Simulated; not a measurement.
Base system: GaAs in the zinc blende structure (space group F-43m, No. 216).

Space group F-43m (No. 216); a = b = c = 5.6590 Å, α = β = γ = 90.00°

| atom | site | symmetry | x | y | z |
|---|---|---|---|---|---|
| As | 4c | -43m | 0.2500 | 0.2500 | 0.2500 |
| Ga | 4a | -43m | 0.0000 | 0.0000 | 0.0000 |
(The calculation used a cell of 2 atoms; values per cell refer to that cell.)

Levels (PAW): PBEsol (420 eV, scalar-relativistic without spin-orbit coupling); HSE06 (420 eV, spin-orbit coupling left out).

Its gap is 0.42 eV with PBEsol and 1.40 eV with HSE06.

Perturbation: Al replaces 25.0 % of the Ga, ordered in a cell of 8 atoms (starting symmetry P-43m) and fully relaxed.

With PBEsol the gap becomes 0.75 eV.

**Question.** If the HSE06 correction stayed the same, what would the HSE06 gap be, and what does the HSE06 run give?

**Answer.** A rigid correction of +0.98 eV gives 1.73 eV. The HSE06 run gives 1.69 eV, so the correction itself changes by -0.04 eV.

Single points use the geometry relaxed with PBEsol. Each cell is one ordered arrangement of few atoms, which overstates ordering effects compared with a random alloy. No phonon test of stability was made.
